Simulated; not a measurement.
An H-capped Ge nanowire along [111], 14 atoms a period besides the caps, relaxed period 9.956 Å, atoms relaxed at each strain.

```tsv
strain	energy (meV a period)	axial force (nN)
-0.015	+13.6	-0.30
+0.015	+14.1	+0.30
```

The numbers are results of PBE (plane waves to 420 eV, PAW), not measurements. Mesh 1×1×4. No spin polarisation. Periodic along z alone, with about 11 Å of vacuum beside it. An idealised model, cut from the bulk lattice. Only distortions within the start's symmetry and period were free. Values not marked SOC lack spin–orbit coupling. Buckling under compression is shut out by symmetry and the short period. Energies are free energies at a Fermi–Dirac width of 0.02 eV, from the unstrained cell.

Largest distance between nuclei across the axis 7.5 Å.

**Question.** Work out the axial stiffness dF/dε in two ways, and what it means for a modulus.

**Answer.** From the forces: (+0.30 − (-0.30))/0.030 = 20.0 nN. From the energies: (E₊ + E₋)/(ε² c) = 0.0277 eV/(0.015² × 9.956 Å) = 12.37 eV/Å = 19.8 nN. The two agree to within 1 %. A modulus needs an area, which is a convention at this size: a disc as wide as the nuclei (7.5 Å) gives 45 GPa, one 2.5 Å wider 25 GPa.
